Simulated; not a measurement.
Cost and result by functional for the adsorption energy of H on the 1x1 (100) surface of rock-salt HfC (cut with top plane C + Hf), one in a 2x2 cell, started at the site 'top C', in the program (plane waves, PAW). Single points on the PBE structure, on one kind of machine; costs are rough ratios of the slab run's core time (references not counted) to the cheapest single point. r2SCAN's cost holds its higher cutoff (500 against 420 eV). The yardstick is r2SCAN, the highest level run here, not a measurement.

Slab: 33 atoms, 7.0 Å thick at the start under the adsorbate (thin: gaps and levels are the slab's own); k 4x4x1, smearing 0.1 eV, dipole-corrected; 16 atoms held, the rest relaxed; start symmetry kept, larger cells not searched; no spin, no spin-orbit, no U, no dispersion correction. At the end it is bonded to C. In PBE it is, or lies within 0.03 eV of, the lowest of the starts that converged. These notes are the PBE run's. Adsorption energies are against ½ H2(g). A negative adsorption energy means that the adsorbate is more stable on the surface than in its reference.

```csv
functional,relative cost,adsorption energy (eV),less r2SCAN (eV)
RPBE,1,-0.28,0.20
r2SCAN,2,-0.48,0.00
PBE (the relaxed run's value),–,-0.43,0.05
```

Of the other levels, PBE lies closest to r2SCAN (0.05 eV) and RPBE furthest (0.20 eV). Differences are of unrounded values. Closeness to the yardstick is no proof of accuracy.

The program is a code for electronic structure.
